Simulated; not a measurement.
Start from NbN in the rock salt structure (space group Fm-3m, No. 225; a = 4.411 Å). Axes: x, y, z lie along the cube axes.

The values are results of r2SCAN (PAW, no spin-orbit coupling), not measurements.

Base values:

The shortest interatomic distance is 2.206 Å, the pressure comes out as 0.0 GPa and the band gap is zero.

The change: the cell is stretched by 3.74 % along y with no lateral relaxation, atoms relaxed at fixed cell.

Question: How does this affect the shortest interatomic distance?

Answer: The shortest interatomic distance stays 2.206 Å.

Question: What happens to the pressure?

Answer: The pressure (mean of the normal stresses, compression positive) goes from zero to -10.1 GPa.

Question: Estimate the effect on the energy relative to the base.

Answer: The energy goes up by 27 meV/atom.

Question: What does the calculation give for the band gap after the change?

Answer: The band gap remains zero.

Without a gap, meshes like the base's 18×18×18 leave anisotropic stresses uncertain by several tenths of a GPa, and small strain energies with them. The cells carry an imposed strain or load. Stability against distortions was not tested. The final runs are not spin-polarised.
